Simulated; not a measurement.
**A computed series for KZnF3: response to strain**

Start from KZnF3 in the cubic perovskite structure (space group Pm-3m, No. 221; a = 4.052 Å). Axes: x, y, z lie along the cube axes.

Strains are applied to the cell and any free atomic positions relax; under biaxial strain the out-of-plane vector relaxes too.

Method: PBEsol, without spin-orbit coupling.

Notes on the quantities. in-plane stress: mean in-plane stress (compression positive).

```tsv
variant	out-of-plane strain	in-plane stress	smallest direct gap
base	–	–	5.52 eV
biaxial strain +0.50 %, plane normal [111], relaxed out of plane	-0.45 %	___	5.46 eV
biaxial strain +1.00 %, plane normal [111], relaxed out of plane	-0.90 %	-1.3 GPa	5.39 eV
biaxial strain +1.50 %, plane normal [111], relaxed out of plane	-1.34 %	-1.9 GPa	5.32 eV
biaxial strain +2.00 %, plane normal [111], relaxed out of plane	-1.77 %	-2.5 GPa	5.25 eV
biaxial strain +2.50 %, plane normal [111], relaxed out of plane	-2.19 %	-3.0 GPa	___
```

Problem. Complete the table.

Solution. 
- biaxial strain +0.50 %, plane normal [111], relaxed out of plane, in-plane stress: -0.6 GPa
- biaxial strain +2.50 %, plane normal [111], relaxed out of plane, smallest direct gap: 5.18 eV

No phonon test of stability was made. Many cubic perovskites are stable only at high temperature; tilts and polar distortions were not tested.
